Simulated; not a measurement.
## MgS under load (space group Immm): band-edge transport data

Consider the following.

```yaml
crystal:
  lattice:
    - [-0.01065, 2.59415, 2.60570]
    - [2.59415, -0.01065, 2.60570]
    - [2.58350, 2.58350, 0.00000]
  atoms:
    - { symbol: Mg, position: [0.00000, 0.00000, 0.00000] }
    - { symbol: S, position: [0.50000, 0.50000, 0.50000] }
```

All values below come from r2SCAN with spin-orbit coupling, rigid bands (plane waves, PAW). Condition of this run: uniaxial stress along [110] of 1 GPa (compression positive) (the target of the relaxation). How the cell was made: cell and atoms relaxed with r2SCAN, then loaded as said.

The band gap is 3.41 eV and the electron conductivity mass (300 K, dilute) comes out as 0.38 (x), 0.38 (y), 0.34 (z) mₑ. The hole conductivity mass (300 K, dilute) is 1.10 (x), 1.10 (y), 1.14 (z) mₑ. These masses come from the diagonal of the conductivity tensor along the cube axes x, y and z. For holes the tensor also has a large xy term under this load: they are much lighter along [110] than along [1-10], which the three values don't show. The effective density of states N_c (300 K) is 1.4e19 cm⁻³. The effective density of states N_v (300 K) is 5.0e19 cm⁻³ and the density-of-states mass, electrons is 0.69 mₑ. The density-of-states mass, holes is 1.59 mₑ, the Seebeck coefficient, n-type 1e19 cm⁻³, 300 K comes out as -261 μV/K and the best n-type power factor at 300 K for τ = 10 fs (best axis; densities from 1e16 to 1e21 cm⁻³ tried, whether or not they can be reached) is 7.4 μW/(cm·K²) at 1e20 cm⁻³. The Seebeck coefficient, p-type 1e19 cm⁻³, 300 K comes out as 413 μV/K.

Rigid bands; masses and Seebeck coefficients take one relaxation time τ for all states and one kind of carrier; polarons and phonon drag are left out.
